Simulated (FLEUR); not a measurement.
How far to go with the basis cutoff: BAs (R3m, 2 atoms in the cell)

```xyz
2
Lattice="0.0000 2.3828 2.3828 2.3828 0.0000 2.3828 2.3828 2.3828 0.0000" Properties=species:S:1:pos:R:3 pbc="T T T"
B      0.0289     0.0289     0.0289
As     1.1914     1.1914     1.1914
```

Computed with PBE, all-electron FLAPW (FLEUR), scalar-relativistic valence.

Base settings: Kmax = 4.7 1/bohr; GmaxXC = 18.8 1/bohr; xcFunctional = pbe; jspins = 1; l_soc = F; mode = hist; fermiSmearingEnergy = 0.00073499 Htr; mesh (inpgen div1-3) = 3 3 3; inpgen gamma flag = false; Gmax = 18.8 1/bohr.

Moved along: Gmax, GmaxXC.

The second cell is the first with its lattice scaled by 0.98.

The mesh stays at the base's, so the ladder's end is converged at best in this setting alone.

Only quantities that move along the ladder and can be compared are tabulated; the gap is left out on so coarse a mesh.

These are the values that this program gave, and no reference: the default basis lacks the next d shell.

Core times come from one kind of shared machine, to one figure; runs under 30 s give none.

The starting cell has typed, rounded lattice constants, without a prior relaxation at this level. Its lattice was rescaled by up to half a per cent. One atom was moved a little off its site on purpose. Values depend on the basis (sphere radii, cutoffs, local orbitals), which need not be converged. In the base run, forces exceed 1 eV/Å.

| Kmax | free energy less the last step's (meV/atom) | energy of the compressed cell less the first (meV/atom) | largest difference of a force vector from the last step's (eV/Å) | core time / last (rough) |
|---|---|---|---|---|
| 2.78 1/bohr | 1495.57 | 173.26 | 0.193 | – |
| 2.97 1/bohr | 1054.52 | 73.92 | 0.138 | – |
| 3.15 1/bohr | 638.69 | 172.83 | 0.090 | – |
| 3.32 1/bohr | 445.74 | 133.71 | 0.061 | – |
| 3.49 1/bohr | 326.24 | 105.79 | 0.039 | – |
| 3.64 1/bohr | 242.99 | 120.52 | 0.020 | – |
| 3.93 1/bohr | 153.03 | 116.98 | 0.007 | – |
| 4.2 1/bohr | 88.49 | 119.30 | 0.008 | – |
| 4.46 1/bohr | 57.44 | 113.27 | 0.008 | – |
| 4.7 1/bohr | 41.36 | 108.93 | 0.004 | – |
| 4.93 1/bohr | 31.00 | 106.75 | 0.002 | – |
| 5.15 1/bohr | 22.28 | 105.87 | 0.002 | – |
| 5.46 1/bohr | 13.41 | 106.14 | 0.001 | 0.5 |
| 5.76 1/bohr | 6.78 | 105.31 | 0.002 | 0.8 |
| 6.22 1/bohr | 0.00 | 103.69 | 0.000 | 1 |

Coarsest Kmax that holds the free energy within 5 meV/atom: not settled: the last two steps still differ by 6.8 meV/atom, over half the tolerance, so the ladder does not show it.

Coarsest Kmax that holds the energy of the compressed cell less the first within 1 meV/atom: not settled: the last two steps still differ by 1.6 meV/atom, over half the tolerance, so the ladder does not show it.

Coarsest Kmax that holds the forces within 0.005 eV/Å of the last step, with all finer ones: 4.7 1/bohr; the step before is off by 0.008 eV/Å.

Two neighbours can agree and both be off: 5.15 1/bohr and 5.46 1/bohr differ by 0.27 meV/atom in the energy of the compressed cell less the first, yet lie about 2.5 meV/atom from the last step.
